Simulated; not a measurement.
# CdSe under a change: holes 2.0×10^21 cm⁻³

Consider CdSe in the wurtzite structure (space group P6_3mc, No. 186; a = 4.3827 Å, c = 7.1545 Å).

One thing is altered: 0.238 holes added to each cell, a density of 2.0×10^21 cm⁻³, with a uniform compensating background at fixed cell and a 300 K Fermi–Dirac width.

Computed with Kohn–Sham DFT with the PBE functional, run with PAW and 420 eV plane waves, no spin-orbit coupling. Γ-centred 16×16×8 mesh, Fermi–Dirac width 0.0259 eV.

The gap between the host's bands grows by 0.09 eV, from 0.54 eV to 0.63 eV and the gap character stays direct at Γ. The largest internal atomic displacement amounts to 0.002 Å and the Fermi level relative to the doped band's edge (positive inside the band; to 0.05 eV) is +0.25 eV.

Final structure:

```
CdSe
1.0
    4.38272     0.00000     0.00000
   -2.19136     3.79554     0.00000
    0.00000     0.00000     7.15447
Cd Se
2 2
Direct
  0.66667   0.33333   0.00024
  0.33333   0.66667   0.50024
  0.66667   0.33333   0.62496
  0.33333   0.66667   0.12496
```
Cell charge +0.238026.

Carriers are added with a uniform compensating background; total energy and stress of such cells depend on the potential's zero and are not compared. Gaps are Kohn–Sham eigenvalue differences; semilocal functionals usually give less than the measured gap. Relaxations can't break the symmetry they start with, and stability was not tested.
